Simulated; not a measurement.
Consider Ba in the bcc (W type) structure (space group Im-3m, No. 229; a = 5.069 Å).

The other end (x = 1) is Ca in the bcc (W type) structure (space group Im-3m, No. 229; a model cell): 43.32 Å³/atom, gap zero; this end may not be an ambient phase.

Method: r2SCAN, no spin-orbit coupling.

Before the change:

```
Item               Result
---------------  --------
Volume per atom  65.11 Å³
```

Modification: a fraction x = 0.25 of the Ba sites is given to Ca, ordered in a cell of 4 atoms (starting symmetry Fm-3m) and fully relaxed.

Starting cell:

```
CELL_PARAMETERS angstrom
     -4.92322    -4.92322     0.00000
     -4.92322     0.00000    -4.92322
      0.00000    -4.92322    -4.92322
ATOMIC_POSITIONS crystal
  Ba 0.00000 0.00000 0.00000
  Ba 0.25000 0.25000 0.25000
  Ba 0.50000 0.50000 0.50000
  Ca 0.75000 0.75000 0.75000
```

Q: Estimate the effect on the mixing energy and volume per atom.

A: The mixing energy is +0.02 eV/atom (to 0.01 eV only: unlike meshes or grids); the volume per atom shrinks by 6.11 Å³ (65.11 Å³ → 59.00 Å³).

These are small ordered cells, not random alloys; other orderings at the same x differ. Stability against distortions was not tested. This is not the structure that Ca has at room temperature and ambient pressure.
